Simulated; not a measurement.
Take BAs in the zinc blende structure (space group F-43m, No. 216) as the base.

```yaml
crystal:
  lattice:
    - [0.00000, 2.38395, 2.38395]
    - [2.38395, 0.00000, 2.38395]
    - [2.38395, 2.38395, 0.00000]
  atoms:
    - { symbol: B, position: [0.00000, 0.00000, 0.00000] }
    - { symbol: As, position: [0.25000, 0.25000, 0.25000] }
```

Cartesian axes are those of the cell as printed.

All numbers come from PBEsol (plane waves to 420 eV, PAW, no spin-orbit coupling).

For the base:

* **Band gap**: 1.08 eV
* **Shortest interatomic distance**: 206.5 pm
* **Smallest direct gap**: 3.25 eV

Now apply this change: tensor shear ε_xy = +1.43 % (engineering shear γ = 0.0286); the atoms relax in the strained cell.

Question: What does the calculation give for the band gap, shortest interatomic distance, smallest direct gap, stress and energy relative to the base after the change?

Answer: The band gap drops by 0.21 eV to 0.87 eV; the shortest interatomic distance drops by 1.21 pm to 205.2 pm; the smallest direct gap falls by 0.34 eV, from 3.25 eV to 2.91 eV; the stress (xx, yy, zz, yz, xz, xy; compression positive) comes out as (0.13, 0.13, -0.02, 0.00, 0.00, -4.29) GPa; the energy rises by 5.2 meV/atom.

No phonon test of stability was made.

The program is a code for electronic structure.
